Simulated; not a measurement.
Base system: Pt in the fcc (Cu type) structure (space group Fm-3m, No. 225; a = 3.940 Å). Axes: x, y, z lie along the cube axes.

Computed with an electronic-structure code, r2SCAN, PAW, cutoff 500 eV, no SOC.

Before the change:

The pressure is 0.0 GPa and the shortest interatomic distance is 2.786 Å.

One thing is altered: compressive biaxial strain of 4.03 % in the plane normal to [001], as in epitaxy on a mismatched substrate; the out-of-plane cell vector and the atoms relax.

Q: Predict the new pressure.

A: The pressure (mean of the normal stresses, compression positive) goes from zero to 8.6 GPa.

Q: What does the calculation give for the energy relative to the base after the change?

A: The energy grows by 45 meV/atom.

Without a gap, meshes like the base's 20×20×20 leave anisotropic stresses uncertain by several tenths of a GPa, and small strain energies with them. Whether these cells are dynamically stable was not tested. The final runs are not spin-polarised.
